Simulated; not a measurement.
Structures of equal composition on the (100) surface of silicon: 1 pair of surface atoms bonded, Ge on one of 2 surface atoms, no caps; 1 pair of surface atoms bonded, Ge on one of 2 atoms of the third shell, no caps; 1 pair of surface atoms bonded, Ge on one of 2 atoms under the surface, no caps. The slabs share one bottom face, and each structure is named by its start. These are constructed structures in small cells; real faces may alloy, dewet or reconstruct in larger ones, and not all known structures of the face are among them. Slabs of 20 Si and Ge atoms on an area of two 1x1 cells, Fermi-Dirac smearing of 0.025 eV. Bottom of the slabs: built like the top, H on every dangling bond, free. Relaxed from the named starts with such symmetry as they have, on meshes of like density; energies extrapolated to zero smearing; spin only where a row says so; no spin-orbit coupling, no U. Brackets mark spin-polarised runs, whose order is one that fits the cell. Where a second, spin-polarised start was run, the lower counts.

These are PBE (plane waves to 420 eV, PAW) values and carry that method's errors.

Order them by energy per 1x1 cell (lowest first) at the level PBE.

1 pair of surface atoms bonded, Ge on one of 2 surface atoms, no caps (0.000 eV), 1 pair of surface atoms bonded, Ge on one of 2 atoms of the third shell, no caps (0.137 eV), 1 pair of surface atoms bonded, Ge on one of 2 atoms under the surface, no caps (0.166 eV)
